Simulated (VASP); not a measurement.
## Li2S: transverse stress against strain

Li2S (antifluorite, Fm-3m, 15.511 Å³/atom and stress up to 0.21 GPa in the relaxed cell, cube axes along x, y and z) under an equal strain ε along x and y, with z held. PBE in VASP (plane waves, PAW), 600 eV, 10×10×10 Γ-centred mesh, Gaussian smearing 0.05 eV; ions are relaxed, or left where forces stay under 0.02 eV/Å, within the symmetry of each cell. Stress is positive for a compressed cell.

Here s stands for strain and y for stress zz.

| strain (%) | stress zz (GPa) |
|---|---|
| -1.50 | 0.41 |
| -1.00 | 0.19 |
| -0.50 | -0.01 |
| 0.00 | -0.21 |
| 0.50 | -0.39 |
| 1.00 | -0.55 |
| 1.50 | -0.71 |
| 3.00 | ? |

The 7 complete rows are fitted with a straight line, y against s. Means: s 0, y -0.181. About the means, the sum of products is -2.6100 and the sum of squares of s is 7.0000; the slope is their ratio. Least squares gives y = -0.181 - 0.3729·s. Residuals (row less fit): 0.032, -0.002, -0.015, -0.029, -0.023, 0.004, 0.030; standard error 0.027 (degrees of freedom: 5). The slope gives the elastic constant 2C12 = 37 ± 1 GPa (± standard error of the fit, which holds the terms cut off).

### Question
Predict the withheld y at s = 3.00 from the fit, and compare with the calculation.

### Answer
y = -0.181 - 0.3729 × 3.0 = -1.300 GPa. The calculation gives -1.12 GPa, 0.180 GPa above the prediction (11.8 % of the range of y in the table with this row filled in). The row lies outside the fitted rows, so this is an extrapolation. From the scatter of the fitted rows alone, a prediction at this place has a standard error of 0.041 GPa, so the miss is 4.4 times that.

A polynomial of degree 2 through the 12 other runs of the series gives -1.11 there, so most of the miss is curvature that the fit leaves out. Rows are the converged runs of the series near zero and its far end, less any whose ions stayed unrelaxed beside relaxed ones; series whose fitted rows scatter by over a few per cent of the range, as at a crossing or softening among them, aren't shown in this form. Most that stay on the fit to the last digits aren't either.
